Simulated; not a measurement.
Start from Os in the hcp (Mg type) structure (space group P6_3/mmc, No. 194; a = 2.7543 Å, c = 4.3475 Å; relaxed with 0.1 eV smearing). Axes: x lies along a and z along c of the hexagonal cell.

All numbers come from PBE, PAW, 420 eV (no spin-orbit coupling), earlier PAW set.

Strains are applied to the cell and any free atomic positions relax; under biaxial strain the out-of-plane vector relaxes too.

One change was made to it. Results:

| quantity | base | after |
|---|---|---|
| volume per atom | 14.28 Å³ | 14.19 Å³ |
| pressure (mean of the normal stresses, compression positive) | 0.0 GPa | 2.4 GPa |

### Question
Which change produced these results?
A) isotropic strain −1.52 %
B) tensor shear ε_xy = −3.33 %
C) biaxial strain −0.43 %, plane normal [001], relaxed out of plane
D) biaxial strain +2.97 %, plane normal [001], relaxed out of plane
E) uniaxial strain ε_yy = +0.66 %

### Answer
C, biaxial strain −0.43 %, plane normal [001], relaxed out of plane. For comparison, the pressure in the other runs: biaxial strain +2.97 %, plane normal [001], relaxed out of plane gives -13.6 GPa; uniaxial strain ε_yy = +0.66 % gives -2.5 GPa; isotropic strain −1.52 % gives 20.4 GPa; tensor shear ε_xy = −3.33 % gives 1.7 GPa.

Whether these cells are dynamically stable was not tested. All final runs are without spin polarisation.
